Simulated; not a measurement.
# Rh: response to strain

Base system: Rh in the fcc (Cu type) structure (space group Fm-3m, No. 225; a = 3.782 Å; relaxed with 0.1 eV smearing). Axes: x, y, z lie along the cube axes.

Strains are applied to the cell and any free atomic positions relax; under biaxial strain the out-of-plane vector relaxes too.

The values are results of PBEsol, scalar-relativistic without spin-orbit coupling, not measurements.

Candidates:
(a) biaxial strain +1.00 %, plane normal [001], relaxed out of plane
(b) biaxial strain +3.00 %, plane normal [001], relaxed out of plane
(c) biaxial strain −1.50 %, plane normal [001], relaxed out of plane
(d) biaxial strain −3.00 %, plane normal [001], relaxed out of plane

**Question.** Order them by out-of-plane strain, highest first.

**Answer.** (d) biaxial strain −3.00 %, plane normal [001], relaxed out of plane (+2.77 %), (c) biaxial strain −1.50 %, plane normal [001], relaxed out of plane (+1.35 %), (a) biaxial strain +1.00 %, plane normal [001], relaxed out of plane (-0.88 %), (b) biaxial strain +3.00 %, plane normal [001], relaxed out of plane (-2.65 %)

No phonon test of stability was made. All final runs are without spin polarisation. Rh lies near a magnetic instability that expansion can trigger; it was not tested.
